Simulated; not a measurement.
# Work function of Ir(100) slab, unreconstructed by several functionals

All runs by the program (plane waves, PAW, no spin-orbit coupling): 7 layers on the in-plane lattice of PBE, ions relaxed at each level.

```json
[
 {"level": "LDA", "work function (eV)": "5.89", "rough cost against PBE (one kind of shared host)": "within a factor of 2"},
 {"level": "PBE", "work function (eV)": "5.55", "rough cost against PBE (one kind of shared host)": "1"},
 {"level": "PBEsol", "work function (eV)": "[?]", "rough cost against PBE (one kind of shared host)": "within a factor of 2"},
 {"level": "r2SCAN", "work function (eV)": "[?]", "rough cost against PBE (one kind of shared host)": "within a factor of 2"}
]
```

Question: Some entries are withheld; supply them.

Answer: 
- PBEsol, work function (eV): 5.66
- r2SCAN, work function (eV): 5.63

The program is an electronic-structure code.
